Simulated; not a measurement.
# Defect calculation: Se vacancy + Se vacancy in monolayer 1H MoSe2

Level of theory: PBE, PAW (plane waves to 420 eV). Details: 48-site cell; 3×3×1 Γ-centred k-points; start: the Se site; Se 3.34 Å away, along c; finite-size errors of tenths of an eV; relaxed from one start, so a lower configuration may exist.

Neighbours after relaxation, in Å: of the emptied site: Mo 2.35, Mo 2.35, Mo 2.35; of the emptied site: Mo 2.35, Mo 2.35, Mo 2.35.

Formation energies E_f are those of the neutral cell. Chemical conditions: Mo-rich (Δμ(Se) = -1.02 eV; only phases computed here count, gases as isolated molecules at 0 K); Se-rich (Δμ(Se) = 0.00 eV; only phases computed here count, gases as isolated molecules at 0 K). Reference phases: Se: trigonal Se.

The name describes the start; the neighbours show where the atoms ended.

| charge | moment (μB) | point group | largest move off a lattice site (Å) | E_f, Mo-rich (eV) | E_f, Se-rich (eV) |
|---|---|---|---|---|---|
| 0 | not spin-polarised | D3h | 0.27 | 2.95 | 5.00 |

Point groups are those of the whole cell at tolerances of 0.03 and 0.1 Å ("near" where only the looser one holds); none is given for unsettled states.

All states together cost very roughly 60 core-minutes.
